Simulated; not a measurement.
This concerns the surface energy of the Au(111) slab, the mean of its two faces. Reaction: 7 Au (fcc) → cell A.

Cell A: a slab of Au (fcc, Fm-3m) cut along (111), 7 atoms, hexagonal cell of 2.94 Å (7.5 Å²), symmetry P-3m1 within 0.02 Å, 14.4 Å thick under 16 Å of vacuum, in-plane vectors held at the crystal's; planes from bottom to top: Au × 7; all atoms within 0.5 Å of the crystal's sites, in a cell too small to show a reconstruction; spin state with PBE: run without spin, k-point mesh 18×18×1.
```yaml
crystal:
  lattice:
    - [2.94026, 0.00000, 0.00000]
    - [1.47013, 2.54634, 0.00000]
    - [0.00000, 0.00000, 30.40428]
  atoms:
    - { symbol: Au, position: [0.00000, 0.00000, 0.26323] }
    - { symbol: Au, position: [0.33333, 0.33333, 0.34293] }
    - { symbol: Au, position: [0.66667, 0.66667, 0.42137] }
    - { symbol: Au, position: [0.00000, 0.00000, 0.50000] }
    - { symbol: Au, position: [0.33333, 0.33333, 0.57863] }
    - { symbol: Au, position: [0.66667, 0.66667, 0.65707] }
    - { symbol: Au, position: [0.00000, 0.00000, 0.73677] }
```

Reference: Au (fcc, Fm-3m), 1 atom in the cell, the relaxed perfect crystal repeated, atoms not moved again, k-point mesh 18×18×19 on the run's own vectors.

All numbers come from an electronic-structure code, plane waves with PAW, its PAW set soft_1, cutoff 420 eV, 500 eV for r2SCAN. The structures are at rest with PBE, within the held lattices; other levels are single points on them. Neutral cells; Fermi-Dirac smearing of at most 0.10 eV in the solids, energies taken to zero width. The lattices are those relaxed with PBE, so at other levels the solids can be strained, which adds to the spread. A dispersion term (D3(BJ), or D4 for r2SCAN) was computed beside these levels and is taken off wherever the name lacks it. Space groups of crystals are read within 0.01 Å. No zero-point or thermal terms. The structures are the rest points that the relaxations reached, not proven lowest. Spin-orbit coupling is left out. Values are for these cell sizes.

Problem. What is the computed value (PBE)?

Solution. 0.74 J/m², for 7 Au (fcc) → cell A.

Problem. List the value at the remaining levels and say how far they part.

Solution. 
| Functional | value (J/m²) | less PBE |
|---|---|---|
| PBE+D3(BJ) | 1.39 | 0.65 |
| r2SCAN+D4 | 1.17 | 0.43 |

The levels shown span 0.65 J/m², from PBE (0.74) to PBE+D3(BJ) (1.39).
